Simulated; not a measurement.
Al (fcc), Σ5 (001) twist. One Li atom replaces one Al atom in a bicrystal of 47 atoms (one solute to 41 Å² of one boundary, a high coverage); atoms relaxed, cell held. Energies count from the site farthest from both boundaries, which lies only 5.0 Å away; negative means that the solute is drawn to the site. The cell is neutral. k-points: Γ-centred 5×5×2 mesh; occupations: Fermi-Dirac, 0.10 eV; spin polarisation not allowed. Spin-orbit coupling is left out.

Sites tried, by distance from the nearest boundary plane (Å): 0.67, 1.04, 1.05, 1.12.

### Question
Does Li segregate by PBE, and with what energy at each site?

### Answer
0.67 Å: -0.08 eV; 1.04 Å: 0.01 eV; 1.05 Å: -0.04 eV; 1.12 Å: -0.04 eV. The most favoured site tried binds it by 0.08 eV.
